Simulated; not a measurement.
```xyz
16
Lattice="0.0047 -4.6864 -4.2892 0.0044 4.6855 -4.2882 5.4118 0.0003 4.2830" Properties=species:S:1:pos:R:3 pbc="T T T"
Ru     1.3592    -0.7758    -3.2187
Ru     5.4218     1.5687     1.0566
Rh     5.4234    -3.1200     1.0773
Rh     4.0705    -0.7781     1.0555
Rh     2.6873     1.5528    -3.2380
Rh     2.7259    -3.1183    -3.2007
Ru     1.3404     3.9027    -3.2183
Ru     4.0699    -0.7904    -3.2112
Ru     2.7020    -1.5635    -1.0849
Rh     1.3482     0.7635    -1.0818
Ru     1.3528     0.7890    -5.3486
Ru     0.0228     3.1135    -5.3334
Rh     4.0847     0.7745    -1.0822
Rh     4.0525    -3.8926    -1.0739
Rh     2.7043     3.1337    -1.0630
Ru     0.0014    -1.5648    -5.3901
```

These are r2SCAN (plane waves to 500 eV, PAW) values and carry that method's errors. Scalar-relativistic, without spin–orbit coupling; the runs are not spin-polarised. Its k-point mesh 6×6×6, Fermi–Dirac width 0.05 eV.

Q: Give the composition and order of this alloy cell, and its volume and bond lengths.

A: A 16-atom cell of (Ru,Rh) started in the hexagonal close-packed structure, site fractions Ru 0.500, Rh 0.500, short-range order 0.00 among the nearest mixed sites of the first mixed sublattice (0 is random, a negative value favours unlike neighbours), space group P1 at the end.
volume per atom: 13.61 Å³
Rh–Ru bonds (within 1.22 times the sum of covalent radii): 2.684 Å on average, from 2.611 to 2.740 (48)
Ru–Ru bonds (within 1.22 times the sum of covalent radii): 2.665 Å on average, from 2.613 to 2.714 (24)
Rh–Rh bonds (within 1.22 times the sum of covalent radii): 2.688 Å on average, from 2.623 to 2.741 (24)
